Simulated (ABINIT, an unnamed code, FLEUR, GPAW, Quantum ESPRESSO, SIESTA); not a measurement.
**Code comparison for TiAl (P1, 2 atoms in the cell)**

Self-consistent single point.

```yaml
crystal:
  lattice:
    - [2.83000, 0.00000, 0.00000]
    - [0.00000, 2.83000, 0.00000]
    - [0.00000, 0.00000, 4.07000]
  atoms:
    - { symbol: Ti, position: [0.00372, 0.98463, 0.01185] }
    - { symbol: Al, position: [0.49628, 0.51537, 0.48815] }
```

Shared settings, as the unnamed code writes them: kpoints.mp_grid.grid = 4 4 3; scf.occupations.method = fermi_dirac; scf.occupations.width = 0.136 eV. Potentials and cutoffs stand in the table.

| code | model | pressure (GPa) | largest force (eV/Å) | cutoff |
|---|---|---|---|---|
| ABINIT | PBE, norm-conserving pseudopotentials (PseudoDojo nc-sr-05 PBE standard) | 0.27 | 0.701 | 42 Ha |
| Quantum ESPRESSO | PBE, SSSP 1.1.2 efficiency (PBE) pseudopotentials | 0.38 | 0.698 | 50 Ry |
| GPAW | PBE, GPAW PAW datasets PBE (gpaw-data 1.0.1) | 0.56 | 0.702 | 800 eV |
| SIESTA | GGA PBE, numerical atomic orbitals TZP, PseudoDojo PBE standard norm-conserving potentials (rewritten from UPF to PSML) | -1.33 | 0.666 | grid 300 Ry |
| unnamed code | PBE, default PAW files | 0.36 | 0.694 | default |
| FLEUR | PBE, all-electron FLAPW (FLEUR), scalar-relativistic valence | – | 0.705 | Kmax 4.2 1/bohr |

A dash marks a value that a program does not give, or that is left out as unsure.

On the unnamed code's run: spin polarisation is off.

The spread over the programs that give each value: pressure within 1.89 GPa; largest force within 0.039 eV/Å.

SIESTA uses small atom-centred bases, whose incompleteness enters pressures, forces and empty levels differently from a plane-wave cutoff. FLEUR treats all electrons, but the usual bases taken here (sphere radii, linearisation, local orbitals, empty states) were not tested for convergence, so the values are no reference for the others. The unnamed code's pressure is given at a fixed set of plane waves, as the other plane-wave codes print theirs; with its correction for the finite basis it is 0.40 GPa. In the pressure, SIESTA (by 1.70) lies more than 1 GPa from the median of the plane-wave programs.

On the base mesh (8 8 6) the same programs gave: the unnamed code pressure 0.31 GPa; Quantum ESPRESSO pressure 0.34 GPa; ABINIT pressure 0.23 GPa; GPAW pressure 0.52 GPa; SIESTA pressure -1.44 GPa.

The starting cell has typed, rounded lattice constants, without a prior relaxation at this level. Its atoms were displaced at random from the sites of space group no. 123.

Left out of this page: CP2K (on another mesh); Elk (not drawn, or without a comparable value).

Keys are those of the unnamed code.
